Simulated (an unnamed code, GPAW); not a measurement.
A GPAW input for a self-consistent single point of HfSi2 (Cmcm, 6 atoms in the cell) (DFT PBE, plane waves, GPAW PAW datasets PBE (gpaw-data 1.0.1)):

```python
from ase import Atoms
from ase.units import GPa
from gpaw import GPAW, PW

atoms = Atoms(['Hf', 'Hf', 'Si', 'Si', 'Si', 'Si'],
              cell=[[1.844177, -7.379119, 0.000000],
                    [1.844177, 7.379119, 0.000000],
                    [0.000000, 0.000000, 3.690204]],
              positions=[[1.844177, -5.818583, 0.922551],
                         [1.844177, 5.818583, 2.767653],
                         [1.844177, 3.686460, 0.922551],
                         [1.844177, -3.686460, 2.767653],
                         [1.844177, 0.779678, 2.767653],
                         [1.844177, -0.779678, 0.922551]],
              pbc=True)

calc = GPAW(mode=PW(600),
            xc='PBE',
            kpts=(7, 7, 7),
            occupations={'name': 'methfessel-paxton', 'width': 0.136, 'order': 0},
            nbands=-10,
            symmetry={'symmorphic': False, 'tolerance': 0.0005},
            maxiter=120)

atoms.calc = calc

energy = atoms.get_potential_energy()
print('Energy (eV):', round(energy, 6))
forces = atoms.get_forces()
print('Forces (eV/Ang):')
print(forces.round(5))
stress = atoms.get_stress()
print('Stress (GPa, Voigt):', (stress / GPa).round(4))
```

Write the same calculation as an input for the unnamed code.

This is the input that was run; spellings and numerical settings could be chosen otherwise.

Unnamed-code input:
```yaml
# HfSi2
crystal:
  lattice:
    - [1.84417700, -7.37911900, 0.00000000]
    - [1.84417700, 7.37911900, 0.00000000]
    - [0.00000000, 0.00000000, 3.69020400]
  atoms:
    - { symbol: Hf, position: [0.89426000, 0.10574000, 0.25000000] }
    - { symbol: Hf, position: [0.10574000, 0.89426000, 0.75000000] }
    - { symbol: Si, position: [0.25021000, 0.74979000, 0.25000000] }
    - { symbol: Si, position: [0.74979000, 0.25021000, 0.75000000] }
    - { symbol: Si, position: [0.44717000, 0.55283000, 0.75000000] }
    - { symbol: Si, position: [0.55283000, 0.44717000, 0.25000000] }
kpoints:
  mp_grid: { grid: [7, 7, 7] }
hamiltonian:
  xc: pbe
  pseudopotentials: { kind: paw }
scf:
  occupations: { method: gaussian, width: 0.01 Ry }
output:
  forces: true
  eigenvalues: true
  stress: true
```

Basis, cutoffs, solver keys and any potentials are the target program's own. This input uses DFT, PBE, plane waves, default PAW files. The width in Ry is rounded to four decimals.

The starting cell comes from a database of computed structures (which also holds hypothetical and non-ambient phases and stackings), without a prior relaxation at this level. Its lattice was rescaled by a random factor within 2.5 % of one.
